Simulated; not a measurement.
Cell and atoms of amorphous IGZO (In12Ga6Zn6O33):

```xyz
57
Lattice="9.3734 0.3890 -0.0382 0.3890 9.2041 0.2998 -0.0382 0.2998 9.6609" Properties=species:S:1:pos:R:3 pbc="T T T"
In     0.4163     7.3849     7.7617
In     7.2981     6.7203     9.4113
In     3.7917     8.3671     8.8847
In     7.5165     5.9662     6.0126
In     4.8311     5.3221     1.4686
In     8.8954     8.9141     4.0437
In     4.6878     4.6657     4.7244
In     2.9428     9.3078     3.0662
In     2.1636     3.7476     2.7762
In     4.4806     1.2577     5.6567
In     1.5022     1.8596     9.4183
In     1.0790     6.8882     1.5705
Ga     1.1806     0.8743     6.0567
Ga     7.4613     3.3705     0.2576
Ga     7.9416     0.6766     0.4667
Ga     7.8863     2.5273     4.9239
Ga     2.5539     5.1648     9.0562
Ga     5.3143     4.4124     7.6432
Zn     1.3410     6.0758     4.6145
Zn     7.1335     9.4186     7.5192
Zn     5.8996     7.7939     3.5344
Zn     1.2255     3.9198     6.4535
Zn     5.2071     1.9046     2.1548
Zn     7.9925     5.2498     3.0948
O      7.6061     7.1802     4.1986
O      4.3600     4.5909     9.2029
O      1.9694     0.6913     7.7430
O      1.6961     3.7123     8.3505
O      2.5717     1.0242     4.7854
O      4.6413     3.2293     6.3556
O      0.0826     2.3844     6.0166
O      5.4289     7.0777     0.3626
O      0.5004     5.1365     2.9418
O      5.4170     5.8085     6.3804
O      0.2997     5.6570     6.2385
O      4.7655     6.2884     3.3475
O      2.4952     4.4517     4.7944
O      9.4065     6.7087     9.5550
O      2.5388     8.5785     0.9851
O      8.9680     2.2974     0.3992
O      5.1767     9.3006     7.6487
O      4.6731     0.3010     3.1285
O      8.6134     9.5483     8.7326
O      0.5230     8.5879     6.0308
O      7.6115     7.4508     7.4645
O      2.4954     6.8196     8.1796
O      7.1860     4.2707     4.6331
O      6.4051     1.8317     0.6659
O      4.4615     3.5565     2.8137
O      7.0911     4.5820     8.3193
O      6.6337     1.2157     5.5009
O      8.6116     8.4819     1.9120
O      2.6242     5.2974     1.2549
O      1.5734     7.7257     3.5491
O      7.0696     4.8667     1.3775
O      2.3179     1.9633     1.7253
O      8.4628     1.7250     3.3751
```

Level of theory: PBE, scalar-relativistic without spin-orbit coupling (plane waves to 420 eV, PAW).

Preparation: random packing, a CHGNet melt and quench, and a DFT relaxation. O atoms were pushed apart under 1.9 Å during the dynamics, to hinder bonds among them. The hot cell started wider than the set density and was brought back towards it in steps. It is the lowest in DFT energy of 2 quenches. It is a model cell: composition and starting density were chosen by hand, and all elements were melted together. No dispersion term was used. A short ab initio anneal came between quench and relaxation. Its density started from a set value of 5.43 and ended at 5.43 g/cm³. The simulated quench (nominally 340 K/ps over its main leg) is rapid and tends to freeze in more defects than a deposited or slowly cooled glass has. A cell of this size samples the disorder only roughly. The volume was held where the preparation left it and the shape relaxed, at a PBE pressure of -0.6 GPa (tension). Stress components on the final sampling reach 0.7 GPa.

Bonds are counted up to In-In 3.12 Å, In-Ga 2.90 Å, In-Zn 2.90 Å, In-O 2.84 Å, Ga-Ga 2.68 Å, Ga-Zn 2.68 Å, Ga-O 2.14 Å, Zn-Zn 2.68 Å, Zn-O 2.42 Å, O-O 1.58 Å. Two cations that share two anions don't count as bonded, nor two that share one unless they lie closer than In-In 3.04 Å, In-Ga 2.82 Å, In-Zn 2.82 Å, Ga-Ga 2.61 Å, Ga-Zn 2.61 Å, Zn-Zn 2.61 Å.

Problem. Give the coordination numbers, mean bond lengths and angles.

Solution. 
The mean coordination of In by anions is 5.42 (7 with 5, 5 with 6) and the mean coordination of Ga by anions is 4.00 (6 with 4). The mean coordination of Zn by anions is 3.67 (2 with 3, 4 with 4), the mean coordination of O is 3.36 (1 with 2, 19 with 3, 13 with 4) and the mean In-O bond comes out as 2.209 Å (spread 0.128 Å, 65 counted). The mean Ga-O bond is 1.880 Å (spread 0.031 Å, 24 counted). The mean Zn-O bond is 1.986 Å (spread 0.084 Å, 22 counted) and the bond angle at In is mean 105.1°, spread 29.0°. The bond angle at Ga is mean 109.3°, spread 11.2°. The bond angle at Zn comes out as mean 110.9°, spread 15.3° and the bond angle at O is mean 111.5°, spread 15.0°.

Problem. List the pairs of like atoms that count as bonded by the rules above.

Solution. There are none by these rules.

Problem. What Bader charges do the atoms carry, from a run on the zone centre alone?

Solution. Means (range): In +1.83 e (+1.78 to +1.86), Ga +1.82 e (+1.80 to +1.83), Zn +1.24 e (+1.21 to +1.26), O -1.22 e (-1.26 to -1.19).
| atom | charge (e) |
|---|---|
| In1 | +1.86 |
| In2 | +1.78 |
| In3 | +1.84 |
| In4 | +1.83 |
| In5 | +1.84 |
| In6 | +1.79 |
| In7 | +1.83 |
| In8 | +1.83 |
| In9 | +1.81 |
| In10 | +1.80 |
| In11 | +1.85 |
| In12 | +1.84 |
| Ga13 | +1.83 |
| Ga14 | +1.82 |
| Ga15 | +1.80 |
| Ga16 | +1.81 |
| Ga17 | +1.82 |
| Ga18 | +1.81 |
| Zn19 | +1.22 |
| Zn20 | +1.24 |
| Zn21 | +1.21 |
| Zn22 | +1.26 |
| Zn23 | +1.24 |
| Zn24 | +1.24 |
| O25 | -1.21 |
| O26 | -1.26 |
| O27 | -1.24 |
| O28 | -1.22 |
| O29 | -1.22 |
| O30 | -1.23 |
| O31 | -1.25 |
| O32 | -1.20 |
| O33 | -1.21 |
| O34 | -1.19 |
| O35 | -1.22 |
| O36 | -1.22 |
| O37 | -1.20 |
| O38 | -1.19 |
| O39 | -1.21 |
| O40 | -1.23 |
| O41 | -1.20 |
| O42 | -1.20 |
| O43 | -1.24 |
| O44 | -1.23 |
| O45 | -1.21 |
| O46 | -1.22 |
| O47 | -1.23 |
| O48 | -1.22 |
| O49 | -1.22 |
| O50 | -1.25 |
| O51 | -1.23 |
| O52 | -1.23 |
| O53 | -1.24 |
| O54 | -1.20 |
| O55 | -1.23 |
| O56 | -1.19 |
| O57 | -1.19 |
